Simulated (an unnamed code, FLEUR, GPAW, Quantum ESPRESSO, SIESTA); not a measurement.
HfCuSi2 (P4/nmm, 8 atoms in the cell) computed with different codes at matched settings

Self-consistent single point.

```xyz
8
Lattice="3.6614 0.0000 0.0000 0.0000 3.6614 0.0000 0.0000 0.0000 8.9635" Properties=species:S:1:pos:R:3 pbc="T T T"
Hf     0.0000     1.8307     2.3830
Hf     1.8307     0.0000     6.5806
Si     1.8307     1.8307     4.4818
Si     0.0000     0.0000     4.4818
Si     1.8307     0.0000     1.5254
Si     0.0000     1.8307     7.4381
Cu     0.0000     0.0000     0.0000
Cu     1.8307     1.8307     0.0000
```

Shared settings, as the unnamed code writes them: kpoints.mp_grid.grid = 5 5 2; scf.occupations.method = fermi_dirac; scf.occupations.width = 0.136 eV. Potentials and cutoffs stand in the table.

```json
[
 {"code": "GPAW", "model": "PBEsol, GPAW PAW datasets PBEsol (made by gpaw-setup)", "pressure (GPa)": "-0.76", "largest force (eV/Å)": "0.213", "cutoff": "850 eV"},
 {"code": "Quantum ESPRESSO", "model": "PBEsol, GBRV 1.5 ultrasoft (PBESOL) pseudopotentials", "pressure (GPa)": "-1.68", "largest force (eV/Å)": "0.131", "cutoff": "50 Ry"},
 {"code": "unnamed code", "model": "PBEsol, PAW files made with PBE", "pressure (GPa)": "-1.81", "largest force (eV/Å)": "0.138", "cutoff": "420 eV"},
 {"code": "FLEUR", "model": "PBEsol, all-electron FLAPW (FLEUR), scalar-relativistic valence", "pressure (GPa)": "–", "largest force (eV/Å)": "0.157", "cutoff": "Kmax 3.8 1/bohr"},
 {"code": "SIESTA", "model": "GGA PBEsol, numerical atomic orbitals DZP, PseudoDojo PBEsol standard norm-conserving potentials (rewritten from UPF to PSML)", "pressure (GPa)": "-2.08", "largest force (eV/Å)": "0.331", "cutoff": "grid 350 Ry"}
]
```

Size of the force on each atom (eV/Å): Sizes of forces hide their directions.

```json
[
 {"code": "GPAW", "Hf1": "0.105", "Hf2": "0.105", "Si3": "0.000", "Si4": "0.000", "Si5": "0.213", "Si6": "0.213", "Cu7": "0.000", "Cu8": "0.000"},
 {"code": "Quantum ESPRESSO", "Hf1": "0.121", "Hf2": "0.121", "Si3": "0.000", "Si4": "0.000", "Si5": "0.131", "Si6": "0.131", "Cu7": "0.000", "Cu8": "0.000"},
 {"code": "unnamed code", "Hf1": "0.096", "Hf2": "0.096", "Si3": "0.000", "Si4": "0.000", "Si5": "0.138", "Si6": "0.138", "Cu7": "0.000", "Cu8": "0.000"},
 {"code": "FLEUR", "Hf1": "0.113", "Hf2": "0.113", "Si3": "0.000", "Si4": "0.000", "Si5": "0.157", "Si6": "0.157", "Cu7": "0.000", "Cu8": "0.000"},
 {"code": "SIESTA", "Hf1": "0.153", "Hf2": "0.153", "Si3": "0.000", "Si4": "0.000", "Si5": "0.331", "Si6": "0.331", "Cu7": "0.000", "Cu8": "0.000"}
]
```

A dash marks a value that a program does not give, or that is left out as unsure.

On the unnamed code's run: spin-orbit coupling is off. Spin polarisation is off.

The spread over the programs that give each value: pressure within 1.32 GPa; largest force within 0.200 eV/Å.

SIESTA uses small atom-centred bases, whose incompleteness enters pressures, forces and empty levels differently from a plane-wave cutoff. FLEUR treats all electrons, but the usual bases taken here (sphere radii, linearisation, local orbitals, empty states) were not tested for convergence, so the values are no reference for the others. The unnamed code's pressure is given at a fixed set of plane waves, as the other plane-wave codes print theirs; with its correction for the finite basis it is -1.77 GPa. In the force vectors, SIESTA (by 0.193) lies more than 0.08 eV/Å from the median of the plane-wave programs.

On the base mesh (8 8 3) the same programs gave: the unnamed code pressure -1.79 GPa; Quantum ESPRESSO pressure -1.66 GPa; GPAW pressure -0.74 GPa; SIESTA pressure -2.07 GPa. The pressures hardly change, but the forces are not converged on the 5 5 2 mesh: the unnamed code's largest force is 0.205 eV/Å on 8 8 3, against 0.138 eV/Å here. The forces above compare the programs at one coarse mesh and are not converged values for the crystal.

The starting cell comes from a database of computed structures (which also holds hypothetical and non-ambient phases and stackings), without a prior relaxation at this level.

Left out of this page: Elk (not drawn, or without a comparable value).

Keys are those of the unnamed code.
